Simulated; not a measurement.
End structure of monolayer 1H WS2 under +4 % biaxial strain:

```xyz
3
Lattice="3.3149 0.0000 0.0000 -1.6574 2.8708 0.0000 0.0000 0.0000 22.5000" Properties=species:S:1:pos:R:3 pbc="T T T"
W      0.0000     1.9139    11.2500
S      1.6574     0.9569    12.7789
S      1.6574     0.9569     9.7211
```

Model: 3-atom slab, 6x6x1 mesh, Fermi-Dirac 0.025 eV, dipole correction, single point; on the structure that PBE left under its start's symmetry; no spin, no spin-orbit, no U.

**Question.** Estimate the gap of the slab on its k-mesh that HSE06, at the PBE geometry run with an electronic-structure code returns for this input.

**Answer.** 1.33 eV

**Question.** What is the computed highest filled level below the top vacuum level (HSE06, at the PBE geometry)?

**Answer.** 5.89 eV
